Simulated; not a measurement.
Functionals compared on the (001) surface of chalcopyrite CuInS2 in its 1x1 cell (cut with top plane Cu + In, bottom plane 2 S), relaxed from an ideal cut (the real face may reconstruct), with unlike faces, outermost plane spacing 1.40 Å in the ideal cut (in the relaxation 1 Cu–In, 1 S–S bonds formed), in the program (plane waves, PAW). The structure was relaxed with PBE; the other rows are single points on it, each with its references at the same level. Cutoff 420 eV (500 eV for r2SCAN). The surface energy is the mean of two unlike faces. HSE06 used the coarser mesh 3x3x1.

Model: 24-atom slab, Cu6In6S12, 15.4 Å thick at the start, 5x5x1 mesh, Fermi-Dirac 0.025 eV, dipole correction, all atoms relaxed; start symmetry kept, larger cells not searched; no spin, no spin-orbit, no U. These notes are the PBE run's.

```csv
functional,surface energy (J/m²),rough cost of the single point
PBE,0.71,–
LDA,0.99,roughly 2.3 core-minutes
PBEsol,…,about 2.3 core-minutes (a rough figure)
RPBE,0.57,around 2.9 core-minutes (rough)
r2SCAN,0.92,very roughly 6 core-minutes
HSE06,0.82,very roughly 25 core-minutes
```

Question: Some entries are withheld; supply them.

Answer: 
- PBEsol, surface energy (J/m²): 0.87

The program is a code for electronic structure.
